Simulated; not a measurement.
Starting geometry of a relaxation of a model of amorphous Si₁₈O₂₆C₁₂H₂₄, as a machine-learned potential (CHGNet) left it. It is a model cell: composition and starting density were chosen by hand, and all elements were melted together.

```yaml
crystal:
  lattice:
    - [10.64564, 0.00000, 0.00000]
    - [0.00000, 10.64564, 0.00000]
    - [0.00000, 0.00000, 10.64564]
  atoms:
    - { symbol: Si, position: [0.15359, 0.56793, 0.78579] }
    - { symbol: Si, position: [0.15465, 0.12564, 0.96262] }
    - { symbol: Si, position: [0.17808, 0.61317, 0.53287] }
    - { symbol: Si, position: [0.45786, 0.58435, 0.25502] }
    - { symbol: Si, position: [0.36453, 0.30449, 0.17429] }
    - { symbol: Si, position: [0.08370, 0.24182, 0.15052] }
    - { symbol: Si, position: [0.04109, 0.99743, 0.71256] }
    - { symbol: Si, position: [0.48445, 0.94054, 0.27602] }
    - { symbol: Si, position: [0.57803, 0.79094, 0.48824] }
    - { symbol: Si, position: [0.08982, 0.79942, 0.35828] }
    - { symbol: Si, position: [0.28009, 0.77563, 0.13766] }
    - { symbol: Si, position: [0.37225, 0.42979, 0.89751] }
    - { symbol: Si, position: [0.99603, 0.38031, 0.57406] }
    - { symbol: Si, position: [0.72167, 0.53185, 0.82605] }
    - { symbol: Si, position: [0.97857, 0.84414, 0.12834] }
    - { symbol: Si, position: [0.91929, 0.73989, 0.85434] }
    - { symbol: Si, position: [0.88767, 0.39030, 0.29316] }
    - { symbol: Si, position: [0.67113, 0.74664, 0.29163] }
    - { symbol: O, position: [0.48823, 0.90973, 0.42819] }
    - { symbol: O, position: [0.86810, 0.83958, 0.24199] }
    - { symbol: O, position: [0.89435, 0.51970, 0.20820] }
    - { symbol: O, position: [0.35819, 0.64108, 0.15514] }
    - { symbol: O, position: [0.02434, 0.62787, 0.84240] }
    - { symbol: O, position: [0.30362, 0.55584, 0.45213] }
    - { symbol: O, position: [0.22669, 0.73286, 0.61862] }
    - { symbol: O, position: [0.77274, 0.45958, 0.96214] }
    - { symbol: O, position: [0.78068, 0.67452, 0.83888] }
    - { symbol: O, position: [0.96756, 0.41307, 0.42271] }
    - { symbol: O, position: [0.99898, 0.99763, 0.11765] }
    - { symbol: O, position: [0.60240, 0.61950, 0.22132] }
    - { symbol: O, position: [0.31060, 0.12958, 0.95030] }
    - { symbol: O, position: [0.38899, 0.37671, 0.04236] }
    - { symbol: O, position: [0.46299, 0.67549, 0.51277] }
    - { symbol: O, position: [0.22240, 0.48031, 0.89191] }
    - { symbol: O, position: [0.85998, 0.29371, 0.85680] }
    - { symbol: O, position: [0.96649, 0.12056, 0.64213] }
    - { symbol: O, position: [0.94470, 0.27250, 0.20960] }
    - { symbol: O, position: [0.92279, 0.79321, 0.99828] }
    - { symbol: O, position: [0.07211, 0.66504, 0.43722] }
    - { symbol: O, position: [0.35196, 0.88744, 0.21709] }
    - { symbol: O, position: [0.54809, 0.92189, 0.92778] }
    - { symbol: O, position: [0.09358, 0.05231, 0.84708] }
    - { symbol: O, position: [0.60584, 0.86741, 0.21075] }
    - { symbol: O, position: [0.45193, 0.41607, 0.27124] }
    - { symbol: C, position: [0.47526, 0.99621, 0.89532] }
    - { symbol: C, position: [0.11243, 0.06735, 0.12290] }
    - { symbol: C, position: [0.03369, 0.20807, 0.58255] }
    - { symbol: C, position: [0.25900, 0.70352, 0.74541] }
    - { symbol: C, position: [0.93161, 0.88526, 0.35590] }
    - { symbol: C, position: [0.20128, 0.33529, 0.23832] }
    - { symbol: C, position: [0.40812, 0.61647, 0.41952] }
    - { symbol: C, position: [0.11409, 0.75168, 0.18947] }
    - { symbol: C, position: [0.92532, 0.86779, 0.73478] }
    - { symbol: C, position: [0.38779, 0.08085, 0.86321] }
    - { symbol: C, position: [0.79465, 0.33396, 0.94214] }
    - { symbol: C, position: [0.13303, 0.47788, 0.63325] }
    - { symbol: H, position: [0.87138, 0.86293, 0.43715] }
    - { symbol: H, position: [0.19532, 0.30877, 0.33840] }
    - { symbol: H, position: [0.49357, 0.07970, 0.25348] }
    - { symbol: H, position: [0.24133, 0.78748, 0.80271] }
    - { symbol: H, position: [0.09733, 0.26804, 0.99209] }
    - { symbol: H, position: [0.18516, 0.02250, 0.18305] }
    - { symbol: H, position: [0.17693, 0.43595, 0.23431] }
    - { symbol: H, position: [0.83504, 0.91781, 0.74749] }
    - { symbol: H, position: [0.21354, 0.41060, 0.63263] }
    - { symbol: H, position: [0.75023, 0.27352, 0.01473] }
    - { symbol: H, position: [0.75422, 0.35811, 0.32467] }
    - { symbol: H, position: [0.94037, 0.98851, 0.35216] }
    - { symbol: H, position: [0.44501, 0.39487, 0.36075] }
    - { symbol: H, position: [0.91719, 0.81947, 0.64294] }
    - { symbol: H, position: [0.36042, 0.68189, 0.75185] }
    - { symbol: H, position: [0.45267, 0.54702, 0.89695] }
    - { symbol: H, position: [0.09158, 0.65092, 0.17437] }
    - { symbol: H, position: [0.85541, 0.51318, 0.12487] }
    - { symbol: H, position: [0.11503, 0.16908, 0.52588] }
    - { symbol: H, position: [0.39294, 0.12540, 0.76962] }
    - { symbol: H, position: [0.28474, 0.81127, 0.00318] }
    - { symbol: H, position: [0.70204, 0.10655, 0.70672] }
    - { symbol: H, position: [0.15140, 0.96750, 0.63327] }
    - { symbol: H, position: [0.65938, 0.06787, 0.66584] }
```

Method: PBE, scalar-relativistic without spin-orbit coupling (plane waves to 420 eV, PAW). Sampling: the zone centre alone; Fermi-Dirac width 0.02 eV; no spin polarisation. The cell may change its volume, not its shape.

Neighbours within Si-Si 2.60 Å, Si-O 2.00 Å, Si-C 2.19 Å, Si-H 1.70 Å, O-O 1.58 Å, O-C 1.74 Å, O-H 1.18 Å, C-C 1.78 Å, C-H 1.32 Å, H-H 0.90 Å count as bonded. Two cations that share two anions don't count as bonded, nor two that share one unless they lie closer than Si-Si 2.38 Å, Si-C 2.00 Å, C-C 1.63 Å.

**Question.** What does the relaxation do?

**Answer.** The energy falls by 168 meV/atom in 148 steps, and the largest force component goes from 2.86 to 0.020 eV/Å. Self-consistency was reached. The volume changes by -7.4 %, to 1117.3 Å³ (the energy change holds a step of up to some meV/atom where a fresh plane-wave basis is taken at the new cell). Stress components of up to 1.0 GPa stay. Mean coordination at one set of cut-offs (metal atoms count anions alone where O, N, F or Cl are present): Si 3.61 to 3.94, O 1.96 to 2.00, C 3.50 to 3.58, H 1.00 to 1.00. A later run seeded with moments kept them and lay lower, so this end isn't the lowest state found.

**Question.** How do the atoms move (Å, apart from the cell's own change and a common shift)?

**Answer.** 
```json
[
 {"atom": "H69", "dx": "3.47", "dy": "0.56", "dz": "-1.63"},
 {"atom": "O35", "dx": "-2.43", "dy": "0.50", "dz": "-2.80"},
 {"atom": "H66", "dx": "-2.31", "dy": "0.84", "dz": "-2.67"},
 {"atom": "O41", "dx": "0.92", "dy": "2.53", "dz": "2.12"},
 {"atom": "C55", "dx": "-2.03", "dy": "0.62", "dz": "-2.63"},
 {"atom": "H74", "dx": "-1.87", "dy": "-2.73", "dz": "0.31"},
 {"atom": "H75", "dx": "-2.98", "dy": "0.74", "dz": "1.20"},
 {"atom": "H72", "dx": "-1.70", "dy": "-2.30", "dz": "-1.44"},
 {"atom": "H76", "dx": "1.57", "dy": "-1.23", "dz": "2.07"},
 {"atom": "O26", "dx": "-1.28", "dy": "0.46", "dz": "-2.38"},
 {"atom": "C45", "dx": "0.42", "dy": "1.89", "dz": "1.90"},
 {"atom": "H78", "dx": "-2.23", "dy": "0.25", "dz": "-0.74"},
 {"atom": "H80", "dx": "-2.21", "dy": "0.15", "dz": "0.06"},
 {"atom": "O21", "dx": "-0.94", "dy": "-1.66", "dz": "0.04"},
 {"atom": "Si14", "dx": "0.54", "dy": "0.61", "dz": "-1.68"},
 {"atom": "Si12", "dx": "-1.45", "dy": "-0.99", "dz": "-0.07"},
 {"atom": "H67", "dx": "0.35", "dy": "-1.49", "dz": "0.86"},
 {"atom": "C54", "dx": "0.94", "dy": "0.04", "dz": "1.39"},
 {"atom": "H58", "dx": "1.22", "dy": "-0.92", "dz": "-0.28"},
 {"atom": "C47", "dx": "-1.12", "dy": "0.75", "dz": "0.70"},
 {"atom": "H70", "dx": "-0.89", "dy": "1.13", "dz": "0.41"},
 {"atom": "O36", "dx": "0.39", "dy": "0.94", "dz": "0.95"},
 {"atom": "H61", "dx": "-0.38", "dy": "0.69", "dz": "1.05"},
 {"atom": "O37", "dx": "0.68", "dy": "-0.34", "dz": "1.07"},
 {"atom": "H59", "dx": "0.06", "dy": "-0.18", "dz": "1.25"},
 {"atom": "H64", "dx": "-0.03", "dy": "0.74", "dz": "0.97"},
 {"atom": "O44", "dx": "0.64", "dy": "0.14", "dz": "-1.03"},
 {"atom": "H63", "dx": "0.90", "dy": "-0.57", "dz": "0.57"},
 {"atom": "H71", "dx": "0.35", "dy": "-1.10", "dz": "0.30"},
 {"atom": "O33", "dx": "0.75", "dy": "-0.85", "dz": "-0.32"},
 {"atom": "H60", "dx": "0.90", "dy": "-0.65", "dz": "0.29"},
 {"atom": "O19", "dx": "0.70", "dy": "-0.62", "dz": "0.63"},
 {"atom": "Si9", "dx": "0.76", "dy": "-0.76", "dz": "0.11"},
 {"atom": "O25", "dx": "0.92", "dy": "-0.43", "dz": "0.16"},
 {"atom": "O34", "dx": "-0.98", "dy": "-0.24", "dz": "-0.04"},
 {"atom": "Si17", "dx": "-0.14", "dy": "-0.81", "dz": "0.58"},
 {"atom": "H79", "dx": "-0.72", "dy": "0.56", "dz": "-0.38"},
 {"atom": "H77", "dx": "0.66", "dy": "0.64", "dz": "0.36"},
 {"atom": "C50", "dx": "0.80", "dy": "-0.49", "dz": "0.00"},
 {"atom": "O23", "dx": "0.32", "dy": "0.75", "dz": "-0.44"},
 {"atom": "C53", "dx": "-0.33", "dy": "0.76", "dz": "0.35"},
 {"atom": "O39", "dx": "0.62", "dy": "0.61", "dz": "0.14"},
 {"atom": "Si8", "dx": "0.36", "dy": "-0.17", "dz": "0.78"},
 {"atom": "C48", "dx": "0.57", "dy": "-0.63", "dz": "0.21"},
 {"atom": "O40", "dx": "0.44", "dy": "-0.31", "dz": "0.67"},
 {"atom": "Si13", "dx": "-0.51", "dy": "0.66", "dz": "0.16"},
 {"atom": "Si10", "dx": "0.39", "dy": "0.73", "dz": "0.12"},
 {"atom": "O28", "dx": "-0.72", "dy": "0.32", "dz": "0.12"},
 {"atom": "O31", "dx": "0.53", "dy": "-0.56", "dz": "-0.13"},
 {"atom": "Si5", "dx": "0.48", "dy": "0.15", "dz": "-0.58"},
 {"atom": "O32", "dx": "-0.39", "dy": "0.05", "dz": "-0.59"},
 {"atom": "O43", "dx": "0.41", "dy": "0.29", "dz": "0.47"},
 {"atom": "Si4", "dx": "0.48", "dy": "-0.04", "dz": "-0.46"},
 {"atom": "C51", "dx": "0.46", "dy": "-0.35", "dz": "-0.33"},
 {"atom": "O30", "dx": "0.52", "dy": "0.23", "dz": "-0.28"},
 {"atom": "H73", "dx": "0.36", "dy": "0.27", "dz": "0.44"},
 {"atom": "Si7", "dx": "-0.12", "dy": "0.56", "dz": "0.14"},
 {"atom": "O27", "dx": "0.23", "dy": "0.10", "dz": "-0.51"},
 {"atom": "Si2", "dx": "0.54", "dy": "-0.10", "dz": "-0.14"},
 {"atom": "O42", "dx": "0.48", "dy": "-0.26", "dz": "-0.09"},
 {"atom": "Si18", "dx": "0.52", "dy": "0.12", "dz": "-0.11"},
 {"atom": "Si6", "dx": "0.28", "dy": "-0.02", "dz": "0.41"},
 {"atom": "O24", "dx": "0.27", "dy": "0.05", "dz": "-0.40"},
 {"atom": "H68", "dx": "-0.46", "dy": "-0.16", "dz": "-0.03"},
 {"atom": "Si11", "dx": "0.40", "dy": "0.21", "dz": "0.17"},
 {"atom": "H57", "dx": "0.30", "dy": "-0.36", "dz": "0.08"},
 {"atom": "O22", "dx": "0.35", "dy": "0.14", "dz": "-0.26"},
 {"atom": "Si3", "dx": "0.43", "dy": "0.11", "dz": "-0.06"},
 {"atom": "H65", "dx": "-0.40", "dy": "0.01", "dz": "-0.16"},
 {"atom": "C52", "dx": "0.32", "dy": "0.28", "dz": "0.04"},
 {"atom": "O20", "dx": "0.13", "dy": "-0.41", "dz": "-0.01"},
 {"atom": "Si16", "dx": "0.03", "dy": "0.37", "dz": "-0.17"},
 {"atom": "C56", "dx": "-0.14", "dy": "0.26", "dz": "-0.21"},
 {"atom": "Si15", "dx": "0.22", "dy": "-0.02", "dz": "-0.11"},
 {"atom": "O29", "dx": "0.11", "dy": "0.02", "dz": "-0.19"},
 {"atom": "C46", "dx": "0.15", "dy": "0.08", "dz": "-0.11"},
 {"atom": "H62", "dx": "0.12", "dy": "0.02", "dz": "-0.09"},
 {"atom": "O38", "dx": "-0.03", "dy": "-0.11", "dz": "-0.01"},
 {"atom": "C49", "dx": "0.06", "dy": "-0.09", "dz": "0.02"},
 {"atom": "Si1", "dx": "-0.07", "dy": "0.04", "dz": "-0.07"}
]
```
